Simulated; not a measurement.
Pressure series in MnO2

Base system: MnO₂ (space group Fd-3m, No. 227; ferromagnetic; a cell from a computed database, its experimental status unchecked).

```yaml
crystal:
  lattice:
    - [0.00000, 4.00540, 4.00540]
    - [4.00540, 0.00000, 4.00540]
    - [4.00540, 4.00540, 0.00000]
  atoms:
    - { symbol: Mn, position: [0.12500, 0.62500, 0.12500] }
    - { symbol: Mn, position: [0.12500, 0.12500, 0.12500] }
    - { symbol: Mn, position: [0.62500, 0.12500, 0.12500] }
    - { symbol: Mn, position: [0.12500, 0.12500, 0.62500] }
    - { symbol: O, position: [0.33290, 0.88903, 0.88903] }
    - { symbol: O, position: [0.36097, 0.36097, 0.91710] }
    - { symbol: O, position: [0.88903, 0.33290, 0.88903] }
    - { symbol: O, position: [0.36097, 0.36097, 0.36097] }
    - { symbol: O, position: [0.88903, 0.88903, 0.88903] }
    - { symbol: O, position: [0.36097, 0.91710, 0.36097] }
    - { symbol: O, position: [0.88903, 0.88903, 0.33290] }
    - { symbol: O, position: [0.91710, 0.36097, 0.36097] }
```

Cell and atoms are relaxed at each pressure.

The values are results of PBEsol (PAW, without spin-orbit coupling), not measurements.

Notes on the quantities. electron mass: degenerate bands, along [100].

```
case              shortest interatomic distance  band gap         electron mass     density
----------------  -----------------------------  --------  --------------------  ----------
base                                 3.585 bohr   0.33 eV  0.70, 0.87 mₑ (at Γ)  4.49 g/cm³
pressure −2 GPa                      3.595 bohr   0.39 eV  0.73, 0.91 mₑ (at Γ)           ?
pressure −1 GPa                      3.590 bohr   0.35 eV  0.72, 0.89 mₑ (at Γ)           ?
pressure 0.3 GPa                     3.583 bohr   0.32 eV  0.71, 0.87 mₑ (at Γ)  4.51 g/cm³
pressure 0.7 GPa                     3.581 bohr         ?  0.70, 0.86 mₑ (at Γ)           ?
pressure 1.5 GPa                     3.577 bohr   0.28 eV  0.69, 0.85 mₑ (at Γ)  4.55 g/cm³
```

Task: What belongs in the blanks?

Result: 
- pressure −2 GPa, density: 4.41 g/cm³
- pressure −1 GPa, density: 4.45 g/cm³
- pressure 0.7 GPa, band gap: 0.30 eV
- pressure 0.7 GPa, density: 4.52 g/cm³

Load acts through the strain it causes; cell and atoms are relaxed under it. Effective masses come from finite differences of ±0.01 Å⁻¹. Whether these cells are dynamically stable was not tested. No Hubbard U is applied and the magnetic state is the run's own (MnO2 ferromagnetic); other magnetic orders, such as antiferromagnetic ones that fit in this same four-Mn cell, were not tried and can change the gap. Where the two band edges lie in opposite spin channels, the gap is a spin-flip gap. The zero or small gap of MnO2 under pressure 1.5 GPa can change with the level of theory.
